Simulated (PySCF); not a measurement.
PySCF 2.14.0, BP86/def2-svp, df: Ti(NMe)(OMe)(NMe2) (C[N]=[Ti]([O]C)[N](C)C), 20 atoms. The geometry is a generated start, not checked to be a minimum at this level.

```yaml
task: energy
method: bp86
basis: def2-svp
two_electron_scheme: density fitting
mol.max_memory: 3000 MB
mf.max_cycle: 100
mf.init_guess: minao (default)
mf.DIIS: CDIIS (default)
mf.conv_tol: 1e-09 (default)
mf.grids.level: 3 (default)
basis_functions: 189
grid_points: 236960
```

```xyz
20

Ti    -1.0945     0.5098    -0.7896
N      0.1771     0.6641    -1.9066
C      1.4758     0.2690    -2.3224
H      1.9758    -0.3715    -1.5616
H      1.4376    -0.3035    -3.2663
H      2.1179     1.1486    -2.4977
O     -1.4186    -1.1573    -0.3238
C     -0.5684    -2.2548    -0.3787
H     -0.6914    -2.8661     0.5320
H     -0.8098    -2.8860    -1.2521
H      0.4936    -1.9275    -0.4551
N     -0.4965     1.3669     0.7828
C      0.8124     0.9784     1.2716
C     -1.5164     1.0960     1.7860
H      1.0548     1.5152     2.2011
H      0.8629    -0.1162     1.4871
H      1.5582     1.2333     0.5102
H     -1.5519     0.0260     2.0748
H     -1.3154     1.6774     2.7010
H     -2.5033     1.3980     1.4072
```

Charge 0 and multiplicity 1 are set for this test and not shown to be the ground state.

One run each on 2 threads, 1 BLAS thread. Values of diis_space tried: 3, 5, 8 (default), 12, 20.

Predict the course of the Fock builds along this series.

Fewest Fock builds, within one of each other: 8 (default) with 16, 12 with 16, 20 with 16. The count rises to 26 at 5. The run ends without SCF convergence in 100 cycles at 3.

| diis_space | Fock builds | end |
|---|---|---|
| 3 | 101 | no convergence |
| 5 | 26 | same solution |
| 8 (default) | 16 | same solution |
| 12 | 16 | same solution |
| 20 | 16 | same solution |
